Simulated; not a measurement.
# AgCl: response to strain

Start from AgCl in the rock salt structure (space group Fm-3m, No. 225; a = 5.4475 Å). Axes: x, y, z lie along the cube axes.

Strains are applied to the cell and any free atomic positions relax; under biaxial strain the out-of-plane vector relaxes too.

All numbers come from PBEsol/PAW, no SOC.

```json
[
 {"biaxial strain, plane normal [111], relaxed out of plane (%)": "0", "out-of-plane strain (%)": "0.00"},
 {"biaxial strain, plane normal [111], relaxed out of plane (%)": "0.42", "out-of-plane strain (%)": "-0.72"},
 {"biaxial strain, plane normal [111], relaxed out of plane (%)": "0.83", "out-of-plane strain (%)": "?"},
 {"biaxial strain, plane normal [111], relaxed out of plane (%)": "1.25", "out-of-plane strain (%)": "-2.14"},
 {"biaxial strain, plane normal [111], relaxed out of plane (%)": "1.67", "out-of-plane strain (%)": "-2.87"},
 {"biaxial strain, plane normal [111], relaxed out of plane (%)": "2.08", "out-of-plane strain (%)": "-3.58"},
 {"biaxial strain, plane normal [111], relaxed out of plane (%)": "2.5", "out-of-plane strain (%)": "-4.31"}
]
```

Question: Fit ε⊥ = −νε + γε² (strains in %) to the rows shown and predict the withheld row.

Answer: Least squares on the printed values gives ν = 1.70 (the biaxial Poisson response) and γ = -0.008 (largest residual 0.00 %); this predicts -1.42 %, and the run gives -1.43 %, in agreement.

Whether these cells are dynamically stable was not tested.
